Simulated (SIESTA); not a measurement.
**Sensitivity of a calculation on Fe₂Pt (P-3m1, 3 atoms in the cell) to its settings**

```
CELL_PARAMETERS angstrom
      2.61760     0.00000     0.00000
     -1.30880     2.26691     0.00000
      0.00000     0.00000     6.27685
ATOMIC_POSITIONS crystal
  Fe 0.33333 0.66667 0.64454
  Fe 0.66667 0.33333 0.35546
  Pt 0.00000 0.00000 0.00000
```
Moments meant for the start (each program seeds them in its own way; μB, in the order of the atoms Fe Fe Pt): 4.0 4.0 0.0.

Base run A: GGA PBEsol, numerical atomic orbitals DZP, PseudoDojo PBEsol standard norm-conserving potentials (rewritten from UPF to PSML) run with SIESTA, self-consistent single point.

Its settings: XC.functional = GGA; XC.authors = PBEsol; potentials = PseudoDojo PBEsol standard; PAO.BasisSize = DZP; PAO.EnergyShift = 0.01 Ry; MeshCutoff = 400 Ry; kgrid.MonkhorstPack = 11 11 4; OccupationFunction = MP; OccupationMPOrder = 0; ElectronicTemperature = 0.2 eV; Spin = polarized; DM.InitSpin = [1 +4.00, 2 +4.00, 3 +0.00]; MaxSCFIterations = 150; SCF.Mixer.Method = Pulay; SCF.Mixer.Weight = 0.1; SCF.Mixer.History = 6; SCF.DM.Tolerance = 1.0E-04.

The starting cell comes from a database of computed structures (which also holds hypothetical and non-ambient phases and stackings), without a prior relaxation at this level. The magnetic order is the one reached from the typed start; others were not searched systematically. Values carry the incompleteness of an atom-centred basis. In the base run, with a pressure of about 8 GPa the cell is away from its equilibrium volume at this level.

ΔF is the free energy per atom less that of run A. A dash stands where there is no value to compare (another energy zero or no entropy term, no result, no spin, no clean gap, or a mesh too coarse for one). Total energies depend on the potentials, the functional and any Hubbard or dispersion term, so they are compared only between runs that share all of them.

Run A gave: pressure (GPa) 8.16; largest force (eV/Å) 0.891; size of the net moment (μB/atom) 1.89; k-points 248.

Runs:
- B: MeshCutoff: 400 Ry → 520 Ry
- C: pseudopotentials: PseudoDojo PBEsol standard → PseudoDojo PBEsol fully relativistic; Spin: polarized → spin-orbit; DM.InitSpin: [1 +4.00, 2 +4.00, 3 +0.00] → [1 4.00 0.00 0.00, 2 4.00 0.00 0.00, 3 0.00 0.00 0.00] [GGA PBEsol with spin-orbit coupling; the potentials and the orbitals built from them change too, so the large shifts in pressure and force are not to be read as the effect of spin-orbit coupling itself]
- D: ElectronicTemperature: 0.2 eV → 0.025 eV
- E: kgrid.MonkhorstPack: 11 11 4 → 14 14 5
- F: lattice scaled by 1.015
- G: kgrid.MonkhorstPack: 11 11 4 → 12 12 5; ElectronicTemperature: 0.2 eV → 0.03 eV
- H: MeshCutoff: 400 Ry → 600 Ry
- I: MaxSCFIterations: 150 → 300; SCF.Mixer.Weight: 0.1 → 0.01
- J: MaxSCFIterations: 150 → 300; SCF.Mix: default → Hamiltonian

Q: What does run G change against A?

A: The free energy goes up by 20.7 meV/atom, the pressure goes from 8.16 to 8.40 GPa, the largest force goes from 0.891 to 0.742 eV/Å and the size of the net moment hardly changes (1.89 to 1.90 μB/atom). Mesh and smearing change together here, and with so narrow a smearing the 12 12 5 mesh may still be too coarse, so neither the sign nor the size of the pressure change is shown to be converged.

Q: What does run E change against A?

A: The free energy rises by 3.2 meV/atom, the pressure stays near 8.16 GPa while the zz stress (positive for compression) goes from -5.24 to -4.70 GPa, the largest force goes from 0.891 to 0.850 eV/Å and the size of the net moment stays at 1.89 μB/atom.

Q: What does run D change against A?

A: The free energy rises by 12.2 meV/atom, the pressure goes from 8.16 to 7.91 GPa, the largest force goes from 0.891 to 0.765 eV/Å and the size of the net moment stays at 1.89 μB/atom. With so narrow a smearing the 11 11 4 mesh is coarse: run G, with a similar smearing on a denser mesh, has a pressure of 8.40 GPa and a free energy 20.7 meV/atom above A, so the fall in pressure and the exact rise in free energy are not converged effects of the smearing.

```json
[
 {"run": "A", "ΔF (meV/atom)": "0.00", "pressure (GPa)": "8.16", "largest force (eV/Å)": "0.891", "size of the net moment (μB/atom)": "1.89", "k-points": "248"},
 {"run": "B", "ΔF (meV/atom)": "0.24", "pressure (GPa)": "8.23", "largest force (eV/Å)": "0.883", "size of the net moment (μB/atom)": "1.89", "k-points": "248"},
 {"run": "C", "ΔF (meV/atom)": "–", "pressure (GPa)": "0.43", "largest force (eV/Å)": "1.271", "size of the net moment (μB/atom)": "1.88", "k-points": "484"},
 {"run": "D", "ΔF (meV/atom)": "12.2", "pressure (GPa)": "7.91", "largest force (eV/Å)": "0.765", "size of the net moment (μB/atom)": "1.89", "k-points": "248"},
 {"run": "E", "ΔF (meV/atom)": "3.2", "pressure (GPa)": "8.16", "largest force (eV/Å)": "0.850", "size of the net moment (μB/atom)": "1.89", "k-points": "528"},
 {"run": "F", "ΔF (meV/atom)": "-10.7", "pressure (GPa)": "-1.64", "largest force (eV/Å)": "0.746", "size of the net moment (μB/atom)": "1.93", "k-points": "248"},
 {"run": "G", "ΔF (meV/atom)": "20.7", "pressure (GPa)": "8.40", "largest force (eV/Å)": "0.742", "size of the net moment (μB/atom)": "1.90", "k-points": "393"},
 {"run": "H", "ΔF (meV/atom)": "0.42", "pressure (GPa)": "8.10", "largest force (eV/Å)": "0.884", "size of the net moment (μB/atom)": "1.89", "k-points": "248"},
 {"run": "I", "ΔF (meV/atom)": "0.00", "pressure (GPa)": "8.16", "largest force (eV/Å)": "0.891", "size of the net moment (μB/atom)": "1.89", "k-points": "248"},
 {"run": "J", "ΔF (meV/atom)": "0.00", "pressure (GPa)": "8.16", "largest force (eV/Å)": "0.891", "size of the net moment (μB/atom)": "1.89", "k-points": "248"}
]
```
